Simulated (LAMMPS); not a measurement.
Chemical order in Si (diamond structure) with 75 % of Si sites Ge, bulk, by atom swaps with MD.

Method: classical MD, pair style tersoff, file SiCGe.tersoff (SiCGe.tersoff-Si(D)-Ge); code LAMMPS.

```tsv
T (K)	Warren-Cowley parameter Ge-Si, first shell (negative: neighbours more often than at random; error set to 0.002 at least)	energy change
270	-0.004 ± 0.008	0 meV/atom
400	0.000 ± 0.006	0 meV/atom
660	-0.004 ± 0.004	-1 meV/atom
930	0.003 ± 0.006	0 meV/atom
```

Uncertainties are statistical and leave out the potential's own error.
